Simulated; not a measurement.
Base system: LiCl in the rock salt structure (space group Fm-3m, No. 225).

```xyz
2
Lattice="0.0000 2.5321 2.5321 2.5321 0.0000 2.5321 2.5321 2.5321 0.0000" Properties=species:S:1:pos:R:3 pbc="T T T"
Li     0.0000     0.0000     0.0000
Cl     2.5321     2.5321     2.5321
```

Cartesian axes are those of the cell as printed.

All numbers come from PBEsol/PAW, no spin-orbit coupling.

Base values:

The electron mass is 0.46 mₑ (at Γ).

Modification: biaxial strain +3.00 %, plane normal [001], relaxed out of plane (Cartesian); in-plane vectors clamped, the third vector and the atoms free.

Task: How does this affect the valence-band top at Γ?

Result: The valence-band top at Γ (three highest levels, from the VBM) comes out as 0.00, 0.00, -0.15 eV.

Task: What happens to the electron mass?

Result: The electron mass changes from 0.46 mₑ (at Γ) to 0.48 mₑ out of plane, 0.45 mₑ in plane (at Γ).

The levels and masses belong to the bands next to the band gap. Masses are band curvatures over ±0.01 Å⁻¹ around the edge. No phonon test of stability was made.
